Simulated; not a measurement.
## Worked sum: formation energy of Sc4N3O (Pm-3m) from the elements

Consider the formation energy of Sc4N3O (Pm-3m) from the elements. Reaction: 4 Sc (hcp) + 1/2 O2 (gas) + 3/2 N2 (gas) → Sc4N3O (Pm-3m). A negative value means that the right-hand side lies lower. The value is per atom of the solid.

Sc4N3O (Pm-3m), 8 atoms in the cell; this is a structure built by hand that this text hasn't matched to a measured one; metallic (partly filled levels) with PBE. Conventional cell: a = b = c = 4.494 Å, α = β = γ = 90.00°.

Setting: static, neutral cells (PAW) whose structures rest at the PBE level. The program runs with its default PAW set. Other levels take these structures, unless marked own geometry. A dispersion term (D3(BJ), or D4 for r2SCAN) was computed beside these levels and is taken off wherever the name lacks it.

Total energies of the cells in eV, at zero smearing width. They compare only within one column; the weights balance every element.

| cell | atoms | weight | PBE | r2SCAN (own geometry) |
|---|---|---|---|---|
| Sc4N3O (Pm-3m) | 8 | +2 | -10278.07772 | -10302.84534 |
| Sc (hcp) | 2 | −4 | -4271.62071 | -4281.14516 |
| O2 (gas) | 2 | −1 | -1129.93688 | -1131.96621 |
| N2 (gas) | 2 | −3 | -768.02626 | -769.62400 |

PBE: 2 × (-10278.07772) − 4 × (-4271.62071) − (-1129.93688) − 3 × (-768.02626) = -35.657 eV; dividing by 16 atoms gives -2.23 eV/atom.

r2SCAN (own geometry): 2 × (-10302.84534) − 4 × (-4281.14516) − (-1131.96621) − 3 × (-769.62400) = -40.272 eV; dividing by 16 atoms gives -2.52 eV/atom.

What follows from the PBE value: A formula unit of Sc4N3O has 8 atoms, so it forms with -2.2286 × 8 = -17.829 eV, or -1720.2 kJ/mol at 96.485 kJ/mol per eV.
